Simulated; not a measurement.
ZrN: 5 layers

Start from ZrN in the rock salt structure (space group Fm-3m, No. 225; a = 4.586 Å). Axes: x, y, z lie along the cube axes.

The change: a free-standing slab of 5 layers (10 atoms, 2 a layer) is cut normal to the z axis, with 15 Å of vacuum and the in-plane cell held at bulk.

All numbers come from DFT with r2SCAN, PAW potentials and a 500 eV plane-wave cutoff, scalar-relativistic without spin-orbit coupling, earlier PAW set. Settings: 14×14×1 k-points, 0.05 eV Fermi–Dirac smearing, for the changed cell.

| quantity | base | changed | shift |
|---|---|---|---|
| layer's space group (with vacuum) | – | P4/mmm (No. 123) | – |
| band gap | zero | zero | – |
| excess energy per area of both faces (slab less bulk energy over the cell's area: twice a surface energy) (uncertain by up to 0.2 J/m²) | – | 3.1 J/m² | – |
| thickness between the outermost nuclei | – | 9.29 Å | – |
| change of the spacing d12 from its bulk value of 2.293 Å | – | -1.2 % | – |
| change of the spacing d23 from its bulk value of 2.293 Å | – | -0.2 % | – |

The excess energy carries the mismatch between the slab's and the bulk's meshes. Whether these cells are dynamically stable was not tested. All final runs are without spin polarisation. An odd electron count without spin: ZrN.
